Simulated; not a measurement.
Electronic density of states of amorphous In$_{9}$Ga$_{9}$Zn$_{9}$O$_{38}$Sn, density 5.91 g/cm³, on a 2×2×2 Γ-centred mesh with a Gaussian width of 0.1 eV; energies count from the Fermi level, whose place inside the gap is arbitrary. Cell and mesh are small, so fine structure isn't converged. The lone peak near 0.4 eV is the bottom of a dispersive conduction band, caught at Γ only; the empty stretch above it comes from the coarse mesh and is no second gap. Level of theory: PBE, scalar-relativistic without spin-orbit coupling (plane waves to 420 eV, PAW). Sampling: a 2×2×2 Γ-centred mesh; Fermi-Dirac width 0.02 eV; no spin polarisation. At PBE the levels at the filled edge of the gap are localised (band-tail or defect states).

The cell was made by melting and quenching with the CHGNet potential and then relaxed with DFT. O atoms were pushed apart under 1.9 Å during the dynamics, to hinder bonds among them. The hot cell started wider than the set density and was brought back towards it in steps. It is the lowest in DFT energy of 2 quenches. It is a model cell: composition and starting density were chosen by hand, and all elements were melted together. No dispersion term was used. Its density started from a set value of 5.91 and ended at 5.91 g/cm³. The simulated quench (nominally 320 K/ps over its main leg) is rapid and tends to freeze in more defects than a deposited or slowly cooled glass has. Values belong to this one cell and scatter from quench to quench. The volume was held where the preparation left it and the shape relaxed, at a PBE pressure of 0.5 GPa. Stress components on the final sampling reach 0.6 GPa.

(E - EF (eV), states/(eV atom)): (-12.00, 0.15); (-11.90, 0.05); (-11.80, 0.00); (-11.70, 0.00); (-11.60, 0.00); (-11.50, 0.00); (-11.40, 0.00); (-11.30, 0.00); (-11.20, 0.00); (-11.10, 0.00); (-11.00, 0.00); (-10.90, 0.00); (-10.80, 0.00); (-10.70, 0.00); (-10.60, 0.00); (-10.50, 0.00); (-10.40, 0.00); (-10.30, 0.00); (-10.20, 0.00); (-10.10, 0.00); (-10.00, 0.00); (-9.90, 0.00); (-9.80, 0.00); (-9.70, 0.00); (-9.60, 0.00); (-9.50, 0.00); (-9.40, 0.00); (-9.30, 0.00); (-9.20, 0.00); (-9.10, 0.00); (-9.00, 0.00); (-8.90, 0.00); (-8.80, 0.00); (-8.70, 0.00); (-8.60, 0.00); (-8.50, 0.00); (-8.40, 0.00); (-8.30, 0.00); (-8.20, 0.00); (-8.10, 0.00); (-8.00, 0.00); (-7.90, 0.00); (-7.80, 0.00); (-7.70, 0.00); (-7.60, 0.00); (-7.50, 0.00); (-7.40, 0.05); (-7.30, 0.15); (-7.20, 0.09); (-7.10, 0.03); (-7.00, 0.12); (-6.90, 0.18); (-6.80, 0.14); (-6.70, 0.17); (-6.60, 0.35); (-6.50, 0.55); (-6.40, 0.53); (-6.30, 0.45); (-6.20, 0.40); (-6.10, 0.48); (-6.00, 0.61); (-5.90, 0.72); (-5.80, 0.79); (-5.70, 0.86); (-5.60, 0.89); (-5.50, 0.98); (-5.40, 1.21); (-5.30, 1.40); (-5.20, 1.35); (-5.10, 1.36); (-5.00, 1.44); (-4.90, 1.33); (-4.80, 1.04); (-4.70, 0.79); (-4.60, 0.65); (-4.50, 0.63); (-4.40, 0.64); (-4.30, 0.62); (-4.20, 0.64); (-4.10, 0.63); (-4.00, 0.62); (-3.90, 0.55); (-3.80, 0.58); (-3.70, 0.65); (-3.60, 0.63); (-3.50, 0.58); (-3.40, 0.56); (-3.30, 0.62); (-3.20, 0.65); (-3.10, 0.65); (-3.00, 0.62); (-2.90, 0.60); (-2.80, 0.64); (-2.70, 0.67); (-2.60, 0.67); (-2.50, 0.67); (-2.40, 0.72); (-2.30, 0.77); (-2.20, 0.79); (-2.10, 0.83); (-2.00, 0.82); (-1.90, 0.79); (-1.80, 0.80); (-1.70, 0.81); (-1.60, 0.88); (-1.50, 0.96); (-1.40, 0.98); (-1.30, 0.98); (-1.20, 0.95); (-1.10, 0.99); (-1.00, 0.91); (-0.90, 0.78); (-0.80, 0.74); (-0.70, 0.68); (-0.60, 0.42); (-0.50, 0.21); (-0.40, 0.15); (-0.30, 0.03); (-0.20, 0.00); (-0.10, 0.00); (0.00, 0.00); (0.10, 0.00); (0.20, 0.00); (0.30, 0.01); (0.40, 0.02); (0.50, 0.01); (0.60, 0.00); (0.70, 0.00); (0.80, 0.00); (0.90, 0.00); (1.00, 0.00); (1.10, 0.00); (1.20, 0.00); (1.30, 0.00); (1.40, 0.00); (1.50, 0.02); (1.60, 0.06); (1.70, 0.08); (1.80, 0.05); (1.90, 0.01); (2.00, 0.00); (2.10, 0.01); (2.20, 0.06); (2.30, 0.09); (2.40, 0.11); (2.50, 0.08); (2.60, 0.08); (2.70, 0.08); (2.80, 0.04); (2.90, 0.05); (3.00, 0.06); (3.10, 0.05); (3.20, 0.05); (3.30, 0.10); (3.40, 0.14); (3.50, 0.16); (3.60, 0.18); (3.70, 0.18); (3.80, 0.16); (3.90, 0.18); (4.00, 0.21); (4.10, 0.21); (4.20, 0.24); (4.30, 0.27); (4.40, 0.22); (4.50, 0.21); (4.60, 0.23); (4.70, 0.23); (4.80, 0.23); (4.90, 0.27); (5.00, 0.32); (5.10, 0.32); (5.20, 0.28); (5.30, 0.32); (5.40, 0.40); (5.50, 0.38); (5.60, 0.36); (5.70, 0.29); (5.80, 0.27); (5.90, 0.30); (6.00, 0.32); (6.10, 0.28); (6.20, 0.26); (6.30, 0.29); (6.40, 0.32); (6.50, 0.31); (6.60, 0.28); (6.70, 0.31); (6.80, 0.36); (6.90, 0.34); (7.00, 0.29); (7.10, 0.32); (7.20, 0.35); (7.30, 0.31); (7.40, 0.28); (7.50, 0.33); (7.60, 0.33); (7.70, 0.30)

The level gap on this mesh is 0.80 eV; the broadening fills part of it in the curve.
